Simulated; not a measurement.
Cells marked so need not be the phases stable at ambient conditions, and some may be hypothetical.

The gap is the functional's own. No spin-orbit coupling. Mid-gap values are interpolated on the energy grid, and the slowest state is sought on a mesh of wavevectors in the plane.

A. Se (P3_221, trigonal grey selenium, cell relaxed with PBE-D3(BJ) and denser than the real crystal, 3 atoms a cell, 24.5 Å³ an atom), along the normal of (001)
B. S (P3_221, not sure to be the ambient phase, 9 atoms a cell, 23.4 Å³ an atom), along the normal of (110)
C. MgS (P6_3mc, wurtzite, not sure to be the ambient phase, 4 atoms a cell, 22.7 Å³ an atom), along the normal of (100)

Q: Put the candidates in order of mid-gap decay constant of the slowest evanescent state, lowest first, for r2SCAN.

A: A (0.09 1/Å), C (0.28 1/Å), B (0.32 1/Å)
